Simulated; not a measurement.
Consider this model of amorphous Hf$_{36}$O$_{70}$.

```yaml
crystal:
  lattice:
    - [11.08857, 0.00000, 0.00000]
    - [0.00000, 11.08857, 0.00000]
    - [0.00000, 0.00000, 11.08857]
  atoms:
    - { symbol: Hf, position: [0.72298, 0.37539, 0.85238] }
    - { symbol: Hf, position: [0.19961, 0.12212, 0.53653] }
    - { symbol: Hf, position: [0.42369, 0.78181, 0.01070] }
    - { symbol: Hf, position: [0.58259, 0.31516, 0.12990] }
    - { symbol: Hf, position: [0.14140, 0.08980, 0.24974] }
    - { symbol: Hf, position: [0.43743, 0.49338, 0.92057] }
    - { symbol: Hf, position: [0.64660, 0.27203, 0.39951] }
    - { symbol: Hf, position: [0.44371, 0.51329, 0.49422] }
    - { symbol: Hf, position: [0.35638, 0.00336, 0.77313] }
    - { symbol: Hf, position: [0.78402, 0.79304, 0.48284] }
    - { symbol: Hf, position: [0.13806, 0.69833, 0.86058] }
    - { symbol: Hf, position: [0.70817, 0.63796, 0.01385] }
    - { symbol: Hf, position: [0.33332, 0.76933, 0.59324] }
    - { symbol: Hf, position: [0.94795, 0.69409, 0.17992] }
    - { symbol: Hf, position: [0.74369, 0.54117, 0.34524] }
    - { symbol: Hf, position: [0.83134, 0.89765, 0.91930] }
    - { symbol: Hf, position: [0.88192, 0.17716, 0.05422] }
    - { symbol: Hf, position: [0.40492, 0.11910, 0.25109] }
    - { symbol: Hf, position: [0.06400, 0.87601, 0.57298] }
    - { symbol: Hf, position: [0.88548, 0.10070, 0.41593] }
    - { symbol: Hf, position: [0.20927, 0.44759, 0.71200] }
    - { symbol: Hf, position: [0.99908, 0.35927, 0.44836] }
    - { symbol: Hf, position: [0.67718, 0.07487, 0.63314] }
    - { symbol: Hf, position: [0.99908, 0.42415, 0.95955] }
    - { symbol: Hf, position: [0.60536, 0.74756, 0.71844] }
    - { symbol: Hf, position: [0.59678, 0.08679, 0.92117] }
    - { symbol: Hf, position: [0.10909, 0.96696, 0.98673] }
    - { symbol: Hf, position: [0.53832, 0.80208, 0.29266] }
    - { symbol: Hf, position: [0.23878, 0.84748, 0.30433] }
    - { symbol: Hf, position: [0.68285, 0.03683, 0.22357] }
    - { symbol: Hf, position: [0.89918, 0.56209, 0.64389] }
    - { symbol: Hf, position: [0.26867, 0.24725, 0.96308] }
    - { symbol: Hf, position: [0.98575, 0.18218, 0.74339] }
    - { symbol: Hf, position: [0.16458, 0.58560, 0.42560] }
    - { symbol: Hf, position: [0.21472, 0.52720, 0.15718] }
    - { symbol: Hf, position: [0.47068, 0.26257, 0.71365] }
    - { symbol: O, position: [0.11284, 0.31700, 0.83601] }
    - { symbol: O, position: [0.82138, 0.41586, 0.70550] }
    - { symbol: O, position: [0.05662, 0.12257, 0.08071] }
    - { symbol: O, position: [0.21830, 0.07223, 0.88902] }
    - { symbol: O, position: [0.41310, 0.35408, 0.04704] }
    - { symbol: O, position: [0.48778, 0.27643, 0.29732] }
    - { symbol: O, position: [0.55396, 0.42340, 0.78771] }
    - { symbol: O, position: [0.71626, 0.98622, 0.80805] }
    - { symbol: O, position: [0.04869, 0.19010, 0.38602] }
    - { symbol: O, position: [0.74326, 0.01555, 0.04152] }
    - { symbol: O, position: [0.08504, 0.26855, 0.60119] }
    - { symbol: O, position: [0.04252, 0.55002, 0.78816] }
    - { symbol: O, position: [0.70960, 0.87616, 0.32235] }
    - { symbol: O, position: [0.60768, 0.44883, 0.45890] }
    - { symbol: O, position: [0.80845, 0.58042, 0.16893] }
    - { symbol: O, position: [0.94934, 0.04895, 0.89891] }
    - { symbol: O, position: [0.83045, 0.51459, 0.93139] }
    - { symbol: O, position: [0.73642, 0.65759, 0.62084] }
    - { symbol: O, position: [0.37432, 0.82033, 0.18377] }
    - { symbol: O, position: [0.90033, 0.93504, 0.49133] }
    - { symbol: O, position: [0.54146, 0.12218, 0.11153] }
    - { symbol: O, position: [0.66155, 0.88268, 0.59776] }
    - { symbol: O, position: [0.51544, 0.98584, 0.29837] }
    - { symbol: O, position: [0.88674, 0.70224, 0.34905] }
    - { symbol: O, position: [0.51353, 0.05793, 0.71565] }
    - { symbol: O, position: [0.17177, 0.38765, 0.05155] }
    - { symbol: O, position: [0.31217, 0.16566, 0.67193] }
    - { symbol: O, position: [0.42998, 0.17047, 0.88616] }
    - { symbol: O, position: [0.65313, 0.21156, 0.78098] }
    - { symbol: O, position: [0.06278, 0.59390, 0.04853] }
    - { symbol: O, position: [0.28070, 0.16518, 0.38052] }
    - { symbol: O, position: [0.39292, 0.79848, 0.41736] }
    - { symbol: O, position: [0.16688, 0.77763, 0.70458] }
    - { symbol: O, position: [0.89311, 0.27388, 0.88278] }
    - { symbol: O, position: [0.63027, 0.67386, 0.38693] }
    - { symbol: O, position: [0.49086, 0.65238, 0.60433] }
    - { symbol: O, position: [0.27857, 0.57865, 0.82261] }
    - { symbol: O, position: [0.57196, 0.22081, 0.56208] }
    - { symbol: O, position: [0.70267, 0.08896, 0.43024] }
    - { symbol: O, position: [0.12796, 0.97802, 0.41210] }
    - { symbol: O, position: [0.52401, 0.66580, 0.89367] }
    - { symbol: O, position: [0.11571, 0.91320, 0.16781] }
    - { symbol: O, position: [0.60937, 0.47705, 0.01458] }
    - { symbol: O, position: [0.93173, 0.33861, 0.10187] }
    - { symbol: O, position: [0.34358, 0.60062, 0.05763] }
    - { symbol: O, position: [0.58228, 0.73911, 0.11986] }
    - { symbol: O, position: [0.47862, 0.93906, 0.93903] }
    - { symbol: O, position: [0.68540, 0.39938, 0.25102] }
    - { symbol: O, position: [0.27494, 0.58938, 0.57390] }
    - { symbol: O, position: [0.69760, 0.24889, 0.00004] }
    - { symbol: O, position: [0.37082, 0.38868, 0.59994] }
    - { symbol: O, position: [0.27658, 0.15127, 0.12759] }
    - { symbol: O, position: [0.33392, 0.36383, 0.82585] }
    - { symbol: O, position: [0.85069, 0.14402, 0.62943] }
    - { symbol: O, position: [0.83542, 0.28238, 0.41779] }
    - { symbol: O, position: [0.24663, 0.82478, 0.95083] }
    - { symbol: O, position: [0.07258, 0.49285, 0.56350] }
    - { symbol: O, position: [0.13835, 0.67799, 0.25189] }
    - { symbol: O, position: [0.09007, 0.44986, 0.31916] }
    - { symbol: O, position: [0.94287, 0.74262, 0.59986] }
    - { symbol: O, position: [0.00993, 0.82850, 0.90471] }
    - { symbol: O, position: [0.06781, 0.03708, 0.66346] }
    - { symbol: O, position: [0.87092, 0.50125, 0.46977] }
    - { symbol: O, position: [0.32201, 0.53174, 0.34327] }
    - { symbol: O, position: [0.16740, 0.76432, 0.46593] }
    - { symbol: O, position: [0.87084, 0.07912, 0.23662] }
    - { symbol: O, position: [0.84125, 0.78628, 0.07056] }
    - { symbol: O, position: [0.27624, 0.95271, 0.59968] }
    - { symbol: O, position: [0.73716, 0.74741, 0.86001] }
    - { symbol: O, position: [0.43179, 0.83309, 0.73221] }
```

Methods: PBE, scalar-relativistic without spin-orbit coupling; r2SCAN, scalar-relativistic without spin-orbit coupling. Neutral PBE cell, which sets geometry, pressure and energy: sampling: a 2×2×2 Γ-centred mesh; Fermi-Dirac width 0.02 eV; no spin polarisation. The usual formal charges leave 4 electrons over, so the level spacing at the Fermi energy parts defect or band states and needn't be the band gap.

Preparation: random packing, a CHGNet melt and quench, and a DFT relaxation. O atoms were pushed apart during the dynamics, to hinder bonds among them. The hot cell started wider than the set density and was brought back towards it in steps. It is the lowest in DFT energy of 4 quenches. It is a model cell: composition and starting density were chosen by hand, and all elements were melted together. No dispersion term was used. Cooling ran many orders faster than in experiment, which tends to leave more defects and strain. One small periodic cell is one sample of the glass; other quenches scatter about these values. The volume was free in the relaxation, at fixed shape.

**Question.** Give the pressure, the energy against reference phases and the spacing of the highest filled and lowest empty levels.

**Answer.** 
The pressure on a 2×2×2 Γ-centred mesh is 0.1 kbar, the largest force and stress component on that mesh (the relaxation ran on the zone centre alone) comes out as 0.09 eV/Å and 3.2 GPa and the energy relative to HfO2 (P2_1/c) + hcp Hf (lowest mix at this level among the phases computed, not always the ambient ones) comes out as 183 meV/atom. The level spacing at the Fermi energy on a 2×2×2 Γ-centred mesh (PBE) is 0.96 eV and the level spacing at the Fermi energy at the zone centre (PBE) is 1.05 eV. The level spacing at the Fermi energy at the zone centre (r2SCAN) comes out as 1.25 eV and the distance between the nearest levels spread over more than a fifth of the atoms or a third of the atoms of their main element (six at least) (PBE, zone centre) comes out as 4.15 eV.

**Question.** At PBE and the zone centre, how localised are the states just below and above the Fermi level (participation number: the atoms over which a state spreads)?

**Answer.** The highest filled state is spread over 8.8 atoms' worth, largest on Hf30, with weights by element (charge in smoothed Voronoi cells) Hf 0.61, O 0.39. The lowest empty state is spread over 40.0 atoms' worth, largest on Hf30, with weights by element (charge in smoothed Voronoi cells) Hf 0.58, O 0.42.

At PBE the levels at the filled edge of the gap are localised (band-tail or defect states), and the nearest spread-out levels lie 4.1 eV apart at the zone centre.

Cut-offs for bonds: Hf-Hf 3.34 Å, Hf-O 2.66 Å, O-O 1.58 Å. Two cations that share two anions don't count as bonded, nor two that share one unless they lie closer than Hf-Hf 3.25 Å.

A PBE run started with 1 μB on atoms that lack a bond or may hold spare charge lost its moments; other starts weren't tried.
